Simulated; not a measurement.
**ZrS2: uniaxial strain ε_xx = −0.89 %**

Consider ZrS2 in the CdI2 type structure (space group P-3m1, No. 164; a = 3.6348 Å, c = 5.7197 Å; layered, stacked along the Cartesian z axis). Axes: x lies along a and z along c of the hexagonal cell.

Now apply this change: uniaxial strain ε_xx = −0.89 %, all other strain components held at zero, atoms relaxed at fixed cell.

Calculations: PBE-D3(BJ), PAW, 420 eV (no spin-orbit coupling). Settings: 10×10×6 k-points, 0.05 eV Fermi–Dirac smearing.

| quantity | base | changed | shift |
|---|---|---|---|
| volume per atom | 21.81 Å³ | 21.62 Å³ | -0.19 Å³ |
| space group | P-3m1 (No. 164) | C2/m (No. 12) | – |
| shortest interatomic distance | 4.832 bohr | 4.821 bohr | -0.011 bohr |
| energy relative to the base (free energy F) | 0 meV/atom | +0.8 meV/atom | +0.8 meV/atom |
| pressure (mean of the normal stresses, compression positive) | 0.0 kbar | 5.2 kbar | +5.2 kbar |
| band gap | 0.66 eV | 0.60 eV | -0.06 eV |
| gap character | – | indirect, Γ → M₂ | – |
| smallest direct gap | 1.41 eV | 1.39 eV | -0.02 eV |
| valence-band top at Γ (three highest levels, from the VBM) | 0.00, -0.24, -0.24 eV | 0.00, -0.19, -0.24 eV | – |
| stress (xx, yy, zz, yz, xz, xy; compression positive) | – | (1.25, 0.23, 0.08, -0.04, 0.00, 0.00) GPa | – |

Semilocal Kohn–Sham gaps tend to fall short of experiment. Whether these cells are dynamically stable was not tested. Labels are those of the standard path for the cell's own space group.
